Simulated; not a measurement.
```xyz
28
Lattice="2.8783 0.0000 0.0000 0.0000 4.0705 0.0000 0.0000 0.0000 20.9192" Properties=species:S:1:pos:R:3 pbc="T T T"
Al     0.0000     0.0000     0.0079
N      0.0000     2.0353     0.0308
Al     1.4392     2.0353     1.4357
N      1.4392     0.0000     1.4392
Al     0.0000     0.0000     2.8824
N      0.0000     2.0353     2.8828
Al     1.4392     2.0353     4.3203
N      1.4392     0.0000     4.3203
Al     0.0000     0.0000     5.7581
N      0.0000     2.0353     5.7578
Al     1.4392     2.0353     7.2049
N      1.4392     0.0000     7.2013
Al     0.0000     0.0000     8.6326
N      0.0000     2.0353     8.6097
Ti     1.4392     2.0353    10.2304
N      1.4392     0.0000    10.0678
Ti     0.0000     0.0000    11.7095
N      0.0000     2.0353    11.7074
Ti     1.4392     2.0353    13.1972
N      1.4392     0.0000    13.2442
Ti     0.0000     0.0000    14.7799
N      0.0000     2.0353    14.7799
Ti     1.4392     2.0353    16.3625
N      1.4392     0.0000    16.3156
Ti     0.0000     0.0000    17.8503
N      0.0000     2.0353    17.8523
Ti     1.4392     2.0353    19.3293
N      1.4392     0.0000    19.4920
```

All values below come from PBE (plane waves to 420 eV, PAW). Scalar-relativistic, without spin–orbit coupling; the runs are not spin-polarised. Its k-point mesh 13×9×2, Fermi–Dirac width 0.05 eV.

This cell holds two materials in layers. Name them, and give its band alignment.

A (110) superlattice of 7 layers of AlN and 7 of TiN (both in the rock salt type), in-plane lattice that of AlN; the cell holds Al7N14Ti7 (AlN held in this type, which need not be the stable form). TiN is a metal, and barriers are from its Fermi level to the edges of the other layer.
- strain of bulk TiN held on this lattice, in plane and along the normal: -4.15 %, then +2.80 %
- hole barrier (PBE): 1.63 eV
- electron barrier (PBE): 2.80 eV
